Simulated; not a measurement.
Cells marked so need not be the phases stable at ambient conditions, and some may be hypothetical.

The gap is the functional's own. No spin-orbit coupling. Mid-gap values are interpolated on the energy grid.

A. Sr₃BiN (Pm-3m, anti-perovskite, not sure to be the ambient phase, 5 atoms a cell, 28.7 Å³ an atom), along the normal of (110)
B. Sr$_{2}$NCl (R-3m, not sure to be the ambient phase, 4 atoms a cell, 23.1 Å³ an atom), along the normal of (101)
C. PbF$_{4}$ (I4/mmm, not sure to be the ambient phase, 5 atoms a cell, 15.6 Å³ an atom, -4 GPa at this level), along the normal of (110)
D. LaGaO3 (R-3c, not sure to be the ambient phase, 10 atoms a cell, 12.2 Å³ an atom, -5 GPa at this level), along the normal of (001)

Problem. Rank these by mid-gap decay constant of the slowest evanescent state (highest first), as r2SCAN gives it.

Solution. C (0.41 1/Å), D (0.33 1/Å), B (0.25 1/Å), A (0.07 1/Å)
